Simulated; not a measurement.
Some atoms of an NVE trajectory of PbTiO3 (tetragonal perovskite), cell Ti18Pb18O54, with the crystal as the starting point, above the temperature where the real material changes phase or loses its order [in the run: it stayed crystalline; mean temperature 976 K (target 980 K); density 6.86 g/cm³, volume +16 % from the start crystal's; cell edges 0, -1, +18 % from the start crystal's; besides heat or pressure, so large a change may be the level's miss, or another phase or state]; time step 1.5 fs, velocity Verlet. Method: PBE (plane waves, PAW). On the run's last frame a denser k-mesh moved the forces by 0.017 eV/Å rms, the static pressure by -0.08 GPa and the free energy by -3 meV/atom, which is about how far such values are converged.

```csv
atom,mass (u),x y z (Å),v (Å/fs),F (eV/Å)
Ti9,47.867,2.05482 1.88854 7.50455,-0.001886 0.002349 -0.004104,-1.3862 0.6394 3.3470
O41,15.999,5.86376 5.74759 0.97185,-0.010484 -0.004888 0.004680,0.0571 0.4284 -0.0985
Pb75,207.200,7.61333 3.84408 0.00490,-0.002105 0.000637 0.000986,0.1955 -0.0724 -1.1289
O77,15.999,7.78092 5.47333 7.72858,-0.021803 -0.005633 -0.010178,-0.7852 0.4765 0.0677
```

**Question.** Give their positions one step later.

**Answer.** x' = x + vΔt + FΔt²/(2m), with 1 eV/(Å·u) = 0.0096485 Å/fs².
```json
[
 {"atom": "Ti9", "x' y' z' (Å)": "2.05168 1.89221 7.49915"},
 {"atom": "O41", "x' y' z' (Å)": "5.84807 5.74055 0.97881"},
 {"atom": "Pb75", "x' y' z' (Å)": "7.61018 3.84503 0.00632"},
 {"atom": "O77", "x' y' z' (Å)": "7.74768 5.46521 7.71336"}
]
```
